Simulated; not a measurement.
Start from an ordered model of ZnInGaO₄ (space group R3m, No. 160; a = 3.356 Å, c = 26.114 Å (hexagonal axes)). Ga and Zn sit on separate sites here; in the real compound they share one site at random, which gives R-3m.

Structures relaxed with Kohn–Sham DFT with the PBE functional, run with PAW and 420 eV plane waves, no spin-orbit coupling, earlier PAW set.

Base:

Simulated powder pattern, Mo Kα, λ = 0.71073 Å (kinematic, ideal powder, no thermal factors, no anomalous dispersion; the 14 strongest lines at most, above 2 %, up to 2θ = 40°):

```json
[
 {"2θ (°)": "9.37", "I/Imax (%)": "19", "hkl": "(006)"},
 {"2θ (°)": "14.07", "I/Imax (%)": "65", "hkl": "(009)"},
 {"2θ (°)": "14.13", "I/Imax (%)": "85", "hkl": "(101)"},
 {"2θ (°)": "15.38", "I/Imax (%)": "100", "hkl": "(104)"},
 {"2θ (°)": "16.09", "I/Imax (%)": "86", "hkl": "(015)"},
 {"2θ (°)": "18.84", "I/Imax (%)": "17", "hkl": "(018)"},
 {"2θ (°)": "21.08", "I/Imax (%)": "52", "hkl": "(1 0 10)"},
 {"2θ (°)": "24.45", "I/Imax (%)": "72", "hkl": "(110)"},
 {"2θ (°)": "24.84", "I/Imax (%)": "19", "hkl": "(1 0 13)"},
 {"2θ (°)": "26.17", "I/Imax (%)": "48", "hkl": "(0 1 14)"},
 {"2θ (°)": "28.32", "I/Imax (%)": "55", "hkl": "(119)"},
 {"2θ (°)": "28.36", "I/Imax (%)": "19", "hkl": "(0 0 18)"},
 {"2θ (°)": "29.02", "I/Imax (%)": "17", "hkl": "(024)"},
 {"2θ (°)": "37.79", "I/Imax (%)": "25", "hkl": "(1 1 18)"}
]
```

One thing is altered: an isotropic linear strain of +0.84 %; the atoms relax in the strained cell.

**Question.** Predict the new powder pattern.

**Answer.** 
Simulated powder pattern, Mo Kα, λ = 0.71073 Å (kinematic, ideal powder, no thermal factors, no anomalous dispersion; the 14 strongest lines at most, above 2 %, up to 2θ = 40°):

```csv
2θ (°),I/Imax (%),hkl
9.29,19,(006)
13.95,65,(009)
14.02,85,(101)
15.25,100,(104)
15.95,86,(015)
18.69,17,(018)
20.90,52,(1 0 10)
24.25,73,(110)
24.63,19,(1 0 13)
25.95,49,(0 1 14)
28.08,55,(119)
28.11,19,(0 0 18)
28.77,17,(024)
37.46,26,(1 1 18)
```

The indices refer to the base's conventional cell; one index is shown for lines that coincide.

No phonon test of stability was made.
